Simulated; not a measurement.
Band structure of a (101) slab of Al2Cu (cut from a parent of space group no. 140; 24 atoms in the cell).

```yaml
crystal:
  lattice:
    - [6.07097, 0.00000, 0.00000]
    - [0.00000, 7.76657, 0.00000]
    - [0.00000, 0.00000, 18.29480]
  atoms:
    - { symbol: Al, position: [0.34139, 0.80410, 0.32796] }
    - { symbol: Al, position: [0.65861, 0.38690, 0.46757] }
    - { symbol: Al, position: [0.65861, 0.99859, 0.43019] }
    - { symbol: Al, position: [0.34139, 0.19242, 0.36533] }
    - { symbol: Al, position: [0.84139, 0.30410, 0.32796] }
    - { symbol: Al, position: [0.15861, 0.88690, 0.46757] }
    - { symbol: Al, position: [0.15861, 0.49859, 0.43019] }
    - { symbol: Al, position: [0.84139, 0.69242, 0.36533] }
    - { symbol: Al, position: [0.34139, 0.19307, 0.53243] }
    - { symbol: Al, position: [0.65861, 0.77588, 0.67204] }
    - { symbol: Al, position: [0.65861, 0.38756, 0.63466] }
    - { symbol: Al, position: [0.34139, 0.58139, 0.56980] }
    - { symbol: Al, position: [0.84139, 0.69307, 0.53243] }
    - { symbol: Al, position: [0.15861, 0.27588, 0.67204] }
    - { symbol: Al, position: [0.15861, 0.88756, 0.63466] }
    - { symbol: Al, position: [0.84139, 0.08139, 0.56980] }
    - { symbol: Cu, position: [0.00000, 0.19274, 0.44888] }
    - { symbol: Cu, position: [0.00000, 0.99826, 0.34664] }
    - { symbol: Cu, position: [0.50000, 0.69275, 0.44888] }
    - { symbol: Cu, position: [0.50000, 0.49826, 0.34664] }
    - { symbol: Cu, position: [0.00000, 0.58172, 0.65335] }
    - { symbol: Cu, position: [0.00000, 0.38723, 0.55111] }
    - { symbol: Cu, position: [0.50000, 0.08172, 0.65335] }
    - { symbol: Cu, position: [0.50000, 0.88723, 0.55111] }
```

Level of theory: PBE, PAW files (plane waves).

Settings: basis.ecutwfc = 420 eV; kpoints.mp_grid.grid = 3 2 1; hamiltonian.xc = pbe; hamiltonian.pseudopotentials = {kind: paw} (the program's default PAW files); scf.occupations.method = cold; scf.occupations.width = 0.272 eV; kpoints.band_path.npoints = 10.

The starting cell comes from a database of computed structures (which also holds hypothetical and non-ambient phases and stackings), without a prior relaxation at this level. The slab is cut from that crystal, and its faces are unrelaxed. Its lattice was rescaled in the plane by a random factor within 2.5 % of one. Spin polarisation is off.

Levels in eV from the Fermi level, bands 97 to 104:
```csv
point,97,98,99,100,101,102,103,104
Γ,-0.72,-0.51,-0.40,-0.26,-0.08,0.23,0.64,0.78
X,0.37,0.37,0.43,0.43,0.53,0.53,1.01,1.01
S,-0.80,-0.56,0.18,0.19,0.42,0.54,0.58,0.78
Y,-0.47,-0.47,-0.35,-0.35,-0.07,-0.07,0.14,0.14
```

Bands cross the Fermi level along this path, so the cell is metallic at this level.

Keys are those of the program.
